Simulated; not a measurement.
A zone-centre phonon calculation of LuAu (Pm-3m, 2 atoms in the cell) with the program.

Computed with LDA (PW92), default PAW files made with PBE (plane waves).

```
CELL_PARAMETERS angstrom
      3.51413     0.00000     0.00000
      0.00000     3.51413     0.00000
      0.00000     0.00000     3.51413
ATOMIC_POSITIONS crystal
  Lu 0.50000 0.50000 0.50000
  Au 0.00000 0.00000 0.00000
```

Reference input (self-consistent single point, DFT, LDA (PW92), plane waves, default PAW files made with PBE): basis.ecutwfc = 420 eV; kpoints.mp_grid.grid = 9 9 9; hamiltonian.xc = lda; hamiltonian.pseudopotentials = {kind: paw} (the program's default PAW files); scf.occupations.method = fermi_dirac; scf.occupations.width = 0.1 eV. This run's input differs from it in these lines:

Input:
```diff
@@ -10,3 +10,3 @@
 basis:
-  ecutwfc: 420.0
+  ecutwfc: 630.0
 kpoints:
@@ -18,6 +18,4 @@
   occupations: { method: fermi_dirac, width: 0.1 }
-output:
-  forces: true
-  eigenvalues: true
-  stress: true
+phonons:
+  method: dfpt
```

The program printed (abridged):

```
SCF iter   1: F=—  HF=-27359.685025 eV  |F-HF|=—  |Δ(HF+E_count)|=         —  Δρ=5.83e-3  dr2=1.29e-2  ethr=1.77e-3  ⟨swp⟩=5.1  Hψ=10402  notcnv=0
all-band conjugate gradients solve this SCF's bands
preconditioner: auto → Kerker (q_TF=auto, 2.735 Å⁻¹)
SCF iter   2: F=—  HF=-27359.681947 eV  |F-HF|=—  |Δ(HF+E_count)|=   3.08e-3  Δρ=2.66e-3  dr2=1.81e-3  ethr=2.94e-5  ⟨swp⟩=2.0  Hψ=4349  notcnv=0
   [... lines left out ...]
SCF iter   8: F=—  HF=-27359.681461 eV  |F-HF|=—  |Δ(HF+E_count)|=   1.43e-9  Δρ=1.00e-5  dr2=3.25e-8  ethr=2.57e-10  ⟨swp⟩=2.2  Hψ=3680  notcnv=0
SCF iter   9: F=—  HF=-27359.681461 eV  |F-HF|=—  |Δ(HF+E_count)|=   1.15e-8  Δρ=4.38e-6  dr2=5.44e-9  ethr=7.38e-11  ⟨swp⟩=2.2  Hψ=3771  notcnv=0
SCF iter  10: F=—  HF=-27359.681461 eV  |F-HF|=—  |Δ(HF+E_count)|=   1.87e-9  Δρ=2.36e-7  dr2=2.24e-11  ethr=1.24e-11  ⟨swp⟩=2.6  Hψ=3765  notcnv=0
SCF iter  11: F=-27359.681461 eV  HF=-27359.681461 eV  |F-HF|=7.28e-12  |Δ(HF+E_count)|=  4.73e-11  Δρ=5.85e-8  dr2=2.55e-12  ethr=1.00e-12  ⟨swp⟩=9.1  Hψ=14554  notcnv=0
SCF 1 converged in 11 iterations: F = -27359.681461 eV  dr2 = 2.55e-12
DFPT response loops at Γ: preconditioner auto → Kerker (q_TF=auto, 2.735 Å⁻¹) (partly filled bands, converged f_vac=0.000) …
Free energy (F): -27359.681461 eV
Internal energy: -27359.649518 eV  (E = F + TS)
E sigma→0 (E₀):  -27359.665489 eV
Entropy (-TS):   -0.031943 eV (-15.972 meV/atom)
Fermi energy:    17.438627 eV
--- Phonons (Γ-DFPT): 2 representative perturbations + reference, on 75 of 729 k-points (Σ response iterations 6) ---
  k mesh reduced under 8 symmetry operations, with k and −k counted as one. Each operation leaves every solved perturbation unchanged …
  ASR residual: 2.332e-4 → 0.000e0 eV/Å²; symmetrization residual: 8.890e-6 eV/Å²
  ASR residual per site (eV/Å²): 5.58e-5 2.33e-4
  Γ frequencies (cm⁻¹): 0.00 0.00 0.00 73.57 73.57 73.57
  non-analytic LO–TO correction: not included (Born effective charges unavailable; polar crystals: no LO–TO splitting at Γ)
```

The run converged in 11 iterations. 

Summary of the result:
Free energy E − TS (on the zero of these files): -27359.6815 eV
Fermi level (on the code's own zero): 17.44 eV
Zone-centre frequencies (cm⁻¹; negative means imaginary): 0, 0, 0, 74, 74, 74

The starting cell comes from a database of computed structures (which also holds hypothetical and non-ambient phases and stackings), without a prior relaxation at this level. Its lattice was rescaled by up to half a per cent.

Cost on one core of a shared machine: roughly 40 s.
